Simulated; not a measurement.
Smallest direct gap on the k points sampled of AlN (Fm-3m, No. 225, 2 atoms in the cell; start mp-1330; high-pressure phase) at several levels of theory

No measured value is used here.

```
level (code)           value (eV)  cell (Å³/atom)
---------------------  ----------  --------------
LDA                 6.10            8.07
PBEsol                 ?            8.27
r²SCAN                 ?            8.23
r²SCAN+rVV10        6.56            8.20
HSE06               7.18            8.27
r²SCAN0             8.42            8.27
G0W0@HSE06          8.12            8.28
```

Question: Some entries are withheld; supply them.

Answer: 
- PBEsol, value (eV): 5.63
- r²SCAN, value (eV): 6.53

At these levels the smallest gap is indirect and lower: LDA 4.71, PBEsol 4.55, r²SCAN 5.52, r²SCAN+rVV10 5.54, HSE06 6.02, r²SCAN0 7.34, G0W0@HSE06 7.11 eV. Computed values are for a static lattice.  G0W0@HSE06: GW on a hybrid start was not checked against another program. Values are at the level's own equilibrium cell; HSE06 at the PBEsol cell; r²SCAN0 at the PBEsol cell; G0W0@HSE06 at the PBEsol cell. Cutoffs and k meshes differ between the levels. The program's density-functional and Hartree–Fock values are scalar-relativistic unless marked +SOC, with PAW data made under PBE.

A start named mp-… is a Materials Project structure, which need not be a measured phase.
